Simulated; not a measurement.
Cell and atoms of amorphous Ti20O38:

```
Ti10O19
1.0
    8.92727     0.11843     0.00760
    0.11826     9.06015     0.03792
    0.00751     0.03815     9.29504
Ti O
20 38
Direct
  0.04576   0.01345   0.88419
  0.28285   0.59551   0.15299
  0.75816   0.27056   0.02557
  0.35977   0.83073   0.92634
  0.78678   0.98038   0.77707
  0.17178   0.50094   0.57451
  0.17201   0.96606   0.27377
  0.97711   0.80066   0.49266
  0.86997   0.48839   0.71556
  0.36966   0.20879   0.01037
  0.99234   0.75506   0.05368
  0.18800   0.28924   0.35999
  0.87149   0.15387   0.51649
  0.62532   0.70799   0.20024
  0.61603   0.96558   0.43042
  0.35005   0.84940   0.61082
  0.56196   0.57603   0.53364
  0.09744   0.40025   0.95294
  0.89106   0.51658   0.26581
  0.46865   0.20989   0.64056
  0.26595   0.78927   0.24143
  0.64708   0.12155   0.70498
  0.68259   0.57317   0.35475
  0.98781   0.63733   0.60653
  0.25160   0.29444   0.54213
  0.04228   0.44673   0.39627
  0.39745   0.99963   0.01110
  0.86121   0.33914   0.59214
  0.48133   0.81945   0.76799
  0.02787   0.13088   0.38535
  0.21551   0.91729   0.78513
  0.29165   0.41812   0.01562
  0.90946   0.82692   0.88200
  0.42780   0.03384   0.52868
  0.69672   0.14788   0.41008
  0.51082   0.78039   0.47807
  0.11683   0.20018   0.95989
  0.32841   0.62441   0.59626
  0.38262   0.22456   0.81350
  0.55829   0.27109   0.05243
  0.81728   0.09281   0.95435
  0.30611   0.46171   0.29638
  0.19058   0.70942   0.97659
  0.47013   0.67582   0.07237
  0.84388   0.33809   0.19193
  0.95929   0.74292   0.31283
  0.27304   0.14467   0.22714
  0.95913   0.06852   0.69698
  0.63612   0.90203   0.24613
  0.79744   0.91393   0.54074
  0.05322   0.94629   0.10522
  0.05105   0.54011   0.11767
  0.79555   0.66122   0.10510
  0.16255   0.88504   0.48700
  0.52630   0.38309   0.55768
  0.85329   0.40769   0.90295
  0.09975   0.45031   0.76218
  0.69667   0.59801   0.67506
```

The numbers are results of PBE, scalar-relativistic without spin-orbit coupling (plane waves to 420 eV, PAW), not measurements. Neutral PBE cell: geometry relaxed at the zone centre alone, pressure and energy from a 2×2×2 Γ-centred mesh; Fermi-Dirac width 0.01 eV; collinear spin, started from moments on atoms. The usual formal charges leave 4 electrons over, so the level spacing at the Fermi energy parts defect or band states and needn't be the band gap. In the spin-polarised cell the level spacing at the Fermi energy can part levels of unlike spin.

The cell was made by melting and quenching with the CHGNet potential and then relaxed with DFT. O atoms were pushed apart under 1.9 Å during the dynamics, to hinder bonds among them. The hot cell was widened where its pressure passed 15 GPa and was brought back towards the set density. It is the lowest in DFT energy of 2 quenches. It is a model cell: composition and starting density were chosen by hand, and all elements were melted together. No dispersion term was used. Its density started from a set value of 3.46 and ended at 3.46 g/cm³. Cooling (nominally 600 K/ps over its main leg) ran many orders faster than in experiment, which tends to leave more defects and strain. Values belong to this one cell and scatter from quench to quench. The volume was held where the preparation left it and the shape relaxed.

Q: Give the pressure, the energy against reference phases and the spacing of the highest filled and lowest empty levels.

A: 
| Property | Value |
|---|---|
| Pressure on a 2×2×2 Γ-centred mesh | -0.39 GPa |
| Largest force and stress component on that mesh (the relaxation ran on the zone centre alone) | 0.22 eV/Å and 0.4 GPa |
| Energy relative to anatase TiO2 + Ti2O3 (R-3c) (lowest mix at this level among the phases computed, not always the ambient ones) | 0.163 eV/atom |
| Level spacing at the Fermi energy on a 2×2×2 Γ-centred mesh (PBE) | within the smearing (under twice its width) |

Q: At PBE and the zone centre, how localised are the states just below and above the Fermi level (participation number: the atoms over which a state spreads)?

A: The highest filled state is spread over 12.2 atoms' worth, largest on Ti19, with weights by element (charge in smoothed Voronoi cells) Ti 0.81, O 0.19. The lowest empty state is spread over 21.4 atoms' worth, largest on Ti11, with weights by element (charge in smoothed Voronoi cells) Ti 0.80, O 0.20.

The spare electrons fill defect levels or the bottom of the conduction band. At the zone centre alone, 0.21 eV parts the filled from the empty levels; on the 2×2×2 mesh this spacing closes to within the smearing, and levels at the Fermi energy are partly filled. The moments on the atoms also differ between the two runs, so the change isn't due to the added k-points at a fixed spin state.

Bonds are counted up to Ti-Ti 3.12 Å, Ti-O 2.50 Å, O-O 1.58 Å. Two cations that share two anions don't count as bonded, nor two that share one unless they lie closer than Ti-Ti 3.04 Å.

A PBE run started with 1 μB on atoms that lack a bond or may hold spare charge kept moments and lay lower, so the cell was relaxed again with them.
